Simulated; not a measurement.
## A computed series for HgSe: response to strain

Consider HgSe in the zinc blende structure (space group F-43m, No. 216).

```
HgSe
1.0
    0.00000     3.12999     3.12999
    3.12999     0.00000     3.12999
    3.12999     3.12999     0.00000
Hg Se
1 1
Direct
  0.00000   0.00000   0.00000
  0.75000   0.75000   0.75000
```

Cartesian axes are those of the cell as printed.

Strains are applied to the cell and any free atomic positions relax.

Method: PBE (PAW, no spin-orbit coupling).

Notes on the quantities. energy relative to the base: free energy F; pressure: mean of the normal stresses, compression positive.

| change | energy relative to the base | pressure | volume per atom |
|---|---|---|---|
| base | 0 meV/atom | 0.0 GPa | 30.66 Å³ |
| uniaxial strain ε_zz = −3.00 % | +4.6 meV/atom | 1.4 GPa | 29.74 Å³ |
| uniaxial strain ε_zz = −2.50 % | +3.2 meV/atom | 1.1 GPa | 29.90 Å³ |
| uniaxial strain ε_zz = −2.00 % | +2.0 meV/atom | 0.9 GPa | 30.05 Å³ |
| uniaxial strain ε_zz = −1.50 % | +1.1 meV/atom | 0.7 GPa | 30.20 Å³ |
| uniaxial strain ε_zz = −1.00 % | +0.5 meV/atom | 0.4 GPa | 30.36 Å³ |
| uniaxial strain ε_zz = −0.50 % | +0.1 meV/atom | 0.2 GPa | 30.51 Å³ |
| uniaxial strain ε_zz = +1.50 % | +1.1 meV/atom | -0.6 GPa | 31.12 Å³ |
| uniaxial strain ε_zz = +2.00 % | +2.0 meV/atom | -0.8 GPa | 31.28 Å³ |
| uniaxial strain ε_zz = +3.00 % | +4.4 meV/atom | -1.2 GPa | 31.58 Å³ |

Stability against distortions was not tested. The final runs are not spin-polarised.
